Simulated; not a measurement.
Consider MgSe in the rock salt structure (space group Fm-3m, No. 225; a = 5.450 Å).

One thing is altered: a hydrostatic pressure of 30 GPa.

Levels (PAW): PBEsol (420 eV, scalar-relativistic without spin-orbit coupling); HSE06 (420 eV, no SOC).

The geometry is relaxed with PBEsol.

- PBEsol lowest conduction level above the VBM at special points: X 2.18 eV; K 3.13 eV; U 3.13 eV; Γ 4.66 eV

With HSE06 at the same geometry, the lowest conduction level above the VBM at special points changes from X 2.18 eV; K 3.13 eV; U 3.13 eV; Γ 4.66 eV to X 3.17 eV; K 4.13 eV; U 4.13 eV; Γ 5.98 eV.

Single points use the geometry relaxed with PBEsol. The hybrid gap comes from the SCF mesh plus the semilocal run's edge points and a few special points and is an upper bound. The levels and masses belong to the bands next to the band gap. Load acts through the strain it causes; cell and atoms are relaxed under it. No phonon test of stability was made. Competing high-pressure phases were not computed.
